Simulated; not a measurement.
Starting geometry of a relaxation of a model of amorphous As$_{30}$Te$_{45}$, as a machine-learned potential (CHGNet) left it. It is a model cell: composition and starting density were chosen by hand, and all elements were melted together.

```yaml
crystal:
  lattice:
    - [13.45797, 0.00000, 0.00000]
    - [0.00000, 13.45797, 0.00000]
    - [0.00000, 0.00000, 13.45797]
  atoms:
    - { symbol: As, position: [0.32357, 0.15965, 0.37039] }
    - { symbol: As, position: [0.14066, 0.48964, 0.90755] }
    - { symbol: As, position: [0.78646, 0.44037, 0.75984] }
    - { symbol: As, position: [0.13441, 0.05026, 0.21176] }
    - { symbol: As, position: [0.70900, 0.44891, 0.92971] }
    - { symbol: As, position: [0.41319, 0.41106, 0.30832] }
    - { symbol: As, position: [0.58191, 0.38442, 0.22621] }
    - { symbol: As, position: [0.63785, 0.49834, 0.66357] }
    - { symbol: As, position: [0.87448, 0.60452, 0.78361] }
    - { symbol: As, position: [0.02961, 0.77623, 0.56310] }
    - { symbol: As, position: [0.73895, 0.07477, 0.27424] }
    - { symbol: As, position: [0.11099, 0.04591, 0.50336] }
    - { symbol: As, position: [0.50260, 0.40731, 0.75403] }
    - { symbol: As, position: [0.33777, 0.26693, 0.22219] }
    - { symbol: As, position: [0.13367, 0.16368, 0.35987] }
    - { symbol: As, position: [0.25710, 0.90387, 0.96765] }
    - { symbol: As, position: [0.47029, 0.74631, 0.31027] }
    - { symbol: As, position: [0.24346, 0.92165, 0.45466] }
    - { symbol: As, position: [0.79766, 0.31023, 0.01666] }
    - { symbol: As, position: [0.09127, 0.58123, 0.06081] }
    - { symbol: As, position: [0.77934, 0.83891, 0.08037] }
    - { symbol: As, position: [0.81407, 0.59841, 0.96379] }
    - { symbol: As, position: [0.19105, 0.15493, 0.63714] }
    - { symbol: As, position: [0.90108, 0.17258, 0.64914] }
    - { symbol: As, position: [0.21364, 0.77598, 0.56710] }
    - { symbol: As, position: [0.33393, 0.53011, 0.19236] }
    - { symbol: As, position: [0.68957, 0.73441, 0.95565] }
    - { symbol: As, position: [0.73194, 0.20760, 0.72362] }
    - { symbol: As, position: [0.29860, 0.67275, 0.30578] }
    - { symbol: As, position: [0.16094, 0.46316, 0.18596] }
    - { symbol: Te, position: [0.20611, 0.75698, 0.13523] }
    - { symbol: Te, position: [0.37580, 0.74070, 0.01385] }
    - { symbol: Te, position: [0.05897, 0.86896, 0.37152] }
    - { symbol: Te, position: [0.35045, 0.52388, 0.69375] }
    - { symbol: Te, position: [0.95752, 0.88380, 0.97668] }
    - { symbol: Te, position: [0.60977, 0.67257, 0.75933] }
    - { symbol: Te, position: [0.97933, 0.96119, 0.66347] }
    - { symbol: Te, position: [0.47712, 0.83329, 0.49659] }
    - { symbol: Te, position: [0.84960, 0.46445, 0.27467] }
    - { symbol: Te, position: [0.41612, 0.01523, 0.92280] }
    - { symbol: Te, position: [0.23231, 0.83847, 0.75797] }
    - { symbol: Te, position: [0.83297, 0.12044, 0.46732] }
    - { symbol: Te, position: [0.99307, 0.39083, 0.01574] }
    - { symbol: Te, position: [0.55932, 0.87070, 0.84103] }
    - { symbol: Te, position: [0.53598, 0.08742, 0.55546] }
    - { symbol: Te, position: [0.67084, 0.50345, 0.37849] }
    - { symbol: Te, position: [0.11056, 0.05487, 0.94958] }
    - { symbol: Te, position: [0.33065, 0.55820, 0.89871] }
    - { symbol: Te, position: [0.83829, 0.26431, 0.22845] }
    - { symbol: Te, position: [0.87077, 0.18260, 0.86756] }
    - { symbol: Te, position: [0.09850, 0.54838, 0.35599] }
    - { symbol: Te, position: [0.59791, 0.60249, 0.20930] }
    - { symbol: Te, position: [0.89792, 0.35890, 0.55813] }
    - { symbol: Te, position: [0.30561, 0.28266, 0.53025] }
    - { symbol: Te, position: [0.61386, 0.24676, 0.93029] }
    - { symbol: Te, position: [0.74568, 0.92184, 0.43243] }
    - { symbol: Te, position: [0.12792, 0.31595, 0.77327] }
    - { symbol: Te, position: [0.57550, 0.29685, 0.59361] }
    - { symbol: Te, position: [0.52764, 0.91647, 0.18094] }
    - { symbol: Te, position: [0.33105, 0.97560, 0.25763] }
    - { symbol: Te, position: [0.65830, 0.01782, 0.70917] }
    - { symbol: Te, position: [0.07464, 0.35956, 0.44679] }
    - { symbol: Te, position: [0.04941, 0.59145, 0.65258] }
    - { symbol: Te, position: [0.88303, 0.82561, 0.79173] }
    - { symbol: Te, position: [0.76458, 0.77325, 0.29193] }
    - { symbol: Te, position: [0.94241, 0.99497, 0.23313] }
    - { symbol: Te, position: [0.32465, 0.01871, 0.71543] }
    - { symbol: Te, position: [0.19133, 0.19703, 0.07278] }
    - { symbol: Te, position: [0.67345, 0.02343, 0.08102] }
    - { symbol: Te, position: [0.47236, 0.32356, 0.05920] }
    - { symbol: Te, position: [0.41884, 0.63750, 0.48659] }
    - { symbol: Te, position: [0.58320, 0.19476, 0.31372] }
    - { symbol: Te, position: [0.32588, 0.28397, 0.80387] }
    - { symbol: Te, position: [0.91473, 0.68919, 0.13923] }
    - { symbol: Te, position: [0.86823, 0.62755, 0.56375] }
```

These are PBE-D3(BJ), scalar-relativistic without spin-orbit coupling, PAW (unnamed code default set, large-core Te) (plane waves to 420 eV) values and carry that method's errors. Sampling: one k-point at (1/4, 1/4, 1/4); Fermi-Dirac width 0.05 eV; no spin polarisation. The cell may change its volume and shape.

Bonds are counted up to As-As 2.86 Å, As-Te 3.08 Å, Te-Te 3.31 Å.

**Question.** What does the relaxation do?

**Answer.** The energy falls by 181 meV/atom in 66 steps, and the largest force component goes from 1.00 to 0.030 eV/Å. The run converged. The volume changes by -10.5 %, to 2180.8 Å³ (the energy change holds a step of up to some meV/atom where a fresh plane-wave basis is taken at the new cell). Stress components of up to 0.0 GPa stay. Mean coordination at one set of cut-offs (metal atoms count anions alone where O, N, F or Cl are present): As 4.23 to 3.43, Te 2.96 to 3.27.

**Question.** How do the atoms move (Å, apart from the cell's own change and a common shift)?

**Answer.** 
```
atom     dx     dy     dz
----  -----  -----  -----
Te63   0.36   1.34   1.52
As11  -1.23  -1.24  -0.58
Te71   1.44  -0.66  -0.38
Te64  -1.41  -0.57   0.45
As10  -0.57   1.32  -0.64
Te47  -0.49   0.41  -1.32
Te60   0.25   0.33   1.40
Te56  -1.14  -0.10   0.86
Te51   1.27   0.35   0.46
Te65   0.09  -0.22   1.32
Te74   0.30  -0.42   1.22
Te66   0.00   0.46  -1.22
As18  -0.18   0.99   0.80
As23  -0.85   0.80  -0.53
Te34   0.64   0.39  -1.02
Te55  -0.95  -0.64  -0.36
Te75   0.85   0.81  -0.22
As17   1.10  -0.06  -0.38
Te61  -0.76  -0.20   0.84
Te67  -0.91   0.61   0.31
As3    0.29  -1.02   0.43
Te62   0.32   0.73   0.80
As25  -0.53   0.56  -0.82
Te40  -0.89   0.10   0.66
As8    1.10   0.06   0.13
As12  -0.53   0.67  -0.70
Te45  -0.84  -0.57   0.38
Te39   0.80  -0.34  -0.60
Te46   1.00  -0.18  -0.24
Te49   0.04  -0.88   0.56
Te48   0.44  -0.55  -0.76
As29   0.99   0.08   0.20
As15  -0.32   0.59  -0.68
Te50  -0.33  -0.74   0.50
Te44  -0.87  -0.26   0.24
Te59  -0.56  -0.53  -0.46
Te57  -0.39   0.73   0.27
As2    0.40   0.70  -0.22
As16  -0.49  -0.45  -0.50
As13   0.58   0.25  -0.54
Te37  -0.65   0.08   0.46
Te53  -0.25   0.72  -0.17
Te52   0.39  -0.15  -0.66
As20   0.03   0.43   0.64
As14   0.57  -0.22  -0.47
Te33   0.16   0.01  -0.74
Te42  -0.69  -0.11  -0.16
As1   -0.34   0.59  -0.19
Te35  -0.01  -0.64   0.28
As19   0.39  -0.37   0.36
As30   0.45   0.17   0.41
Te32  -0.45  -0.43  -0.11
Te69   0.37  -0.07  -0.50
Te41   0.38  -0.41  -0.27
As21   0.34  -0.31   0.40
As22   0.25  -0.52   0.18
As7    0.41  -0.38  -0.17
As27   0.04  -0.36   0.45
Te31   0.05   0.28   0.50
Te72  -0.31  -0.40  -0.24
As6    0.51  -0.16  -0.07
Te68  -0.17  -0.06  -0.49
As26   0.50   0.07  -0.09
Te58   0.24   0.09  -0.44
Te38  -0.11  -0.22   0.44
Te70   0.07   0.42  -0.25
As5    0.04  -0.46   0.10
Te43   0.20  -0.25   0.25
As4    0.15   0.14  -0.33
Te36  -0.26   0.15  -0.21
As24  -0.13  -0.05  -0.34
As9   -0.05  -0.15   0.23
Te54   0.08  -0.07   0.25
Te73  -0.13   0.07  -0.11
As28  -0.07  -0.04  -0.10
```
